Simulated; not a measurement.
A 32-atom cell of P on the Pd site in fcc Pd, charge 0, off equilibrium (a step of a relaxation). The numbers are results of PBE, PAW (plane waves to 420 eV), not measurements. 6×6×6 shifted k-points, no spin polarisation. The relaxation began from host sites. No random moves were made, so the site's symmetry is held.

```
32
Lattice="7.887 0.000 0.000 0.000 7.887 0.000 0.000 0.000 7.887" Properties=species:S:1:pos:R:3 pbc="T T T"
P      0.000     0.000     0.000
Pd     0.000     1.972     1.972
Pd     1.972     0.000     1.972
Pd     1.972     1.972     0.000
Pd     0.000     0.000     3.944
Pd     0.000     1.972     5.915
Pd     1.972     0.000     5.915
Pd     1.972     1.972     3.944
Pd     0.000     3.944     0.000
Pd     0.000     5.915     1.972
Pd     1.972     3.944     1.972
Pd     1.972     5.915     0.000
Pd     0.000     3.944     3.944
Pd     0.000     5.915     5.915
Pd     1.972     3.944     5.915
Pd     1.972     5.915     3.944
Pd     3.944     0.000     0.000
Pd     3.944     1.972     1.972
Pd     5.915     0.000     1.972
Pd     5.915     1.972     0.000
Pd     3.944     0.000     3.944
Pd     3.944     1.972     5.915
Pd     5.915     0.000     5.915
Pd     5.915     1.972     3.944
Pd     3.944     3.944     0.000
Pd     3.944     5.915     1.972
Pd     5.915     3.944     1.972
Pd     5.915     5.915     0.000
Pd     3.944     3.944     3.944
Pd     3.944     5.915     5.915
Pd     5.915     3.944     5.915
Pd     5.915     5.915     3.944
```

### Question
Which atoms (counted from 1) feel the largest forces, and how much energy is released by the end of this relaxation?

### Answer

```json
[
 {"atom": "Pd2", "Fx": "0.00", "Fy": "-0.31", "Fz": "-0.31", "size (eV/Å)": "0.43"},
 {"atom": "Pd3", "Fx": "-0.31", "Fy": "0.00", "Fz": "-0.31", "size (eV/Å)": "0.43"},
 {"atom": "Pd4", "Fx": "-0.31", "Fy": "-0.31", "Fz": "0.00", "size (eV/Å)": "0.43"},
 {"atom": "Pd6", "Fx": "0.00", "Fy": "-0.31", "Fz": "0.31", "size (eV/Å)": "0.43"},
 {"atom": "Pd7", "Fx": "-0.31", "Fy": "0.00", "Fz": "0.31", "size (eV/Å)": "0.43"},
 {"atom": "Pd14", "Fx": "0.00", "Fy": "0.31", "Fz": "0.31", "size (eV/Å)": "0.43"},
 {"atom": "Pd12", "Fx": "-0.31", "Fy": "0.31", "Fz": "0.00", "size (eV/Å)": "0.43"},
 {"atom": "Pd10", "Fx": "0.00", "Fy": "0.31", "Fz": "-0.31", "size (eV/Å)": "0.43"},
 {"atom": "Pd28", "Fx": "0.31", "Fy": "0.31", "Fz": "0.00", "size (eV/Å)": "0.43"},
 {"atom": "Pd23", "Fx": "0.31", "Fy": "0.00", "Fz": "0.31", "size (eV/Å)": "0.43"},
 {"atom": "Pd19", "Fx": "0.31", "Fy": "0.00", "Fz": "-0.31", "size (eV/Å)": "0.43"},
 {"atom": "Pd20", "Fx": "0.31", "Fy": "-0.31", "Fz": "0.00", "size (eV/Å)": "0.43"}
]
```
Relaxation lowers the energy by 0.12 eV.
